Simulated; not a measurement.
Adsorption energy and surface dipole of F on the 1x1 (111) surface of fcc Pt, one in a 2x1 cell, started at the site 'hollow Pt-Pt-Pt over Pt at depth 2.3 Å', worked from the runs' numbers; total energies count from the potentials' own zero.

All values below come from PBE (plane waves to 420 eV, PAW).

Slab: 9 atoms, 6.9 Å thick at the start under the adsorbate (thin: gaps and levels are the slab's own); k 6x12x1, smearing 0.1 eV, dipole-corrected; 4 atoms held, the rest relaxed; held to the start's symmetry, so lower structures may exist; no spin, no spin-orbit, no U, no dispersion correction. F left the hollow during the relaxation, moving 1.58 Å sideways, and ended on top of one Pt atom at 1.94 Å; the results are for this on-top site. In PBE it is, or lies within 0.03 eV of, the lowest of the starts that converged.

```
quantity                                                             value
----------------------------------------------------------  --------------
slab with the adsorbate                                     -100988.933 eV
clean slab, same cell and mesh                              -100181.659 eV
reference, ½ F2(g)                                             -805.593 eV
area of the cell                                                  13.65 Å²
change of the step from the bottom to the top vacuum level        2.357 eV
```

Question: What is the adsorption energy against this reference?

Answer: E(slab + adsorbate) − E(slab) − E(reference) = -1.68 eV, so in this state the adsorbate is more stable than in the reference, at a coverage of 7.33 a nm².

Question: What dipole does adsorption add to the slab along the outward normal (Helmholtz relation, ε₀ = 0.005526 e/(V·Å))?

Answer: p = −ε₀·A·ΔV = -0.178 e·Å = -0.85 D; its negative end points to the vacuum, which raises the vacuum level.
